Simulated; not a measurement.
Start from Ag in the fcc (Cu type) structure (space group Fm-3m, No. 225; a = 4.149 Å).

(Cell as relaxed with PBE.)

Levels (PAW): PBE (420 eV, spin-orbit coupling left out); r2SCAN (500 eV, spin-orbit coupling left out).

Each level relaxes its own structure.

| base | PBE | r2SCAN |
|---|---|---|
| volume per atom | 17.85 Å³ | 17.30 Å³ |
| lattice parameter a | 4.149 Å | 4.105 Å |
| band gap | zero | zero |

One thing is altered: Cu replaces 33.3 % of the Ag, ordered in a cell of 3 atoms (starting symmetry I4/mmm) and fully relaxed.

| quantity | PBE | r2SCAN |
|---|---|---|
| mixing energy (to 0.01 eV only: unlike meshes or grids) | +0.07 eV/atom | … |
| shortest interatomic distance | 2.728 Å | … |
| deviation of the volume from the linear (Vegard-type) interpolation | +0.1 % | … |

Question: Given the PBE results, estimate those of r2SCAN.

Answer: 
- mixing energy (to 0.01 eV only: unlike meshes or grids), r2SCAN: +0.08 eV/atom
- shortest interatomic distance, r2SCAN: 2.688 Å
- deviation of the volume from the linear (Vegard-type) interpolation, r2SCAN: +0.1 %

PBE's mixing energy lies 0.01 eV/atom below r2SCAN's; PBE's shortest interatomic distance lies 0.0407 Å above r2SCAN's (1.5 %); the two agree on the deviation of the volume from the linear. Neither level is exact; r2SCAN is the comparison here, not a measurement.

Each cell is one ordered arrangement of few atoms, which overstates ordering effects compared with a random alloy. No phonon test of stability was made. The final runs are not spin-polarised.
